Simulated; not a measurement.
Solutes at Σ3 (111) [1-10] symmetric tilt (twin orientation) in Si (diamond structure). One solute atom a bicrystal cell (high coverage), four sites within some 4 Å of a boundary against the site farthest from both (5 Å or so); the lowest of the four is given, negative where the solute is drawn in.

Candidates: one Si atom replaced by P; one Si atom replaced by B; one Si atom replaced by As; one Si atom replaced by Ga. Spin-orbit coupling is left out.

### Question
Rank these by segregation energy (lowest first), as PBE gives it.

### Answer
one Si atom replaced by As (-0.10 eV), one Si atom replaced by P (-0.081 eV), one Si atom replaced by Ga (-0.033 eV), one Si atom replaced by B (0.0072 eV)
